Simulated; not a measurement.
# Response to strain in TiAl

The parent structure is TiAl (space group P4/mmm, No. 123).

```yaml
crystal:
  lattice:
    - [2.81292, 0.00000, 0.00000]
    - [0.00000, 2.81292, 0.00000]
    - [0.00000, 0.00000, 4.05841]
  atoms:
    - { symbol: Al, position: [0.50000, 0.50000, 0.50000] }
    - { symbol: Ti, position: [0.00000, 0.00000, 0.00000] }
```

Cartesian axes are those of the cell as printed.

Strains are applied to the cell and any free atomic positions relax; under biaxial strain the out-of-plane vector relaxes too.

Calculations: unnamed code, r2SCAN, PAW, cutoff 500 eV, no spin-orbit coupling.

Notes on the quantities. pressure: mean of the normal stresses, compression positive.

```csv
change,pressure,shortest interatomic distance
base,0.0 GPa,2.813 Å
"biaxial strain −4.26 %, plane normal [001], relaxed out of plane",6.3 GPa,2.693 Å
"biaxial strain −3.22 %, plane normal [001], relaxed out of plane",4.6 GPa,2.722 Å
"biaxial strain −3.08 %, plane normal [001], relaxed out of plane",?,2.726 Å
"biaxial strain −1.83 %, plane normal [001], relaxed out of plane",2.6 GPa,2.761 Å
"biaxial strain −0.52 %, plane normal [001], relaxed out of plane",0.7 GPa,2.798 Å
"biaxial strain +1.05 %, plane normal [001], relaxed out of plane",-1.3 GPa,2.842 Å
isotropic strain +5.20 %,-13.7 GPa,2.959 Å
uniaxial strain ε_zz = −0.54 %,0.7 GPa,2.813 Å
uniaxial strain ε_zz = +5.83 %,-6.1 GPa,2.813 Å
```

Task: Fill in the withheld pressure from the trend.

Result: 
- biaxial strain −3.08 %, plane normal [001], relaxed out of plane, pressure: 4.4 GPa

Without a gap, meshes like the base's 16×16×12 leave anisotropic stresses uncertain by several tenths of a GPa, and small strain energies with them. No phonon test of stability was made. The final runs are not spin-polarised.
